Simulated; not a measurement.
The parent structure is SrZrO₃ (space group P4mm, No. 99; a = 4.111 Å, c = 4.192 Å; a cell from a computed database, its experimental status unchecked).

One thing is altered: a hydrostatic pressure of 5 GPa.

Levels (PAW): PBEsol (420 eV, scalar-relativistic without spin-orbit coupling); PBEsol+SOC (420 eV, spin-orbit coupling included).

The geometry is relaxed with PBEsol.

| Quantity | Value |
|---|---|
| PBEsol lowest conduction level above the VBM at special points | Γ 3.41 eV; Z 3.83 eV; X 4.29 eV; M 5.98 eV |
| PBEsol gap character | indirect, A → Γ |

Problem. How does going to PBEsol+SOC change the lowest conduction level above the VBM at special points and the gap character, and what is the hole mass with PBEsol+SOC?

Solution. The lowest conduction level above the VBM at special points becomes Γ 3.41 eV; Z 3.82 eV; X 4.28 eV; M 5.95 eV (PBEsol: Γ 3.41 eV; Z 3.83 eV; X 4.29 eV; M 5.98 eV); the gap character is still indirect, A → Γ; the hole mass amounts to 0.89 mₑ along c, 1.9 mₑ across (at A).

Single points use the geometry relaxed with PBEsol. Differences between runs with and without spin-orbit coupling are approximate. Load acts through the strain it causes; cell and atoms are relaxed under it. Effective masses come from finite differences of ±0.01 Å⁻¹. Stability against distortions was not tested. No other phases were tried under pressure.
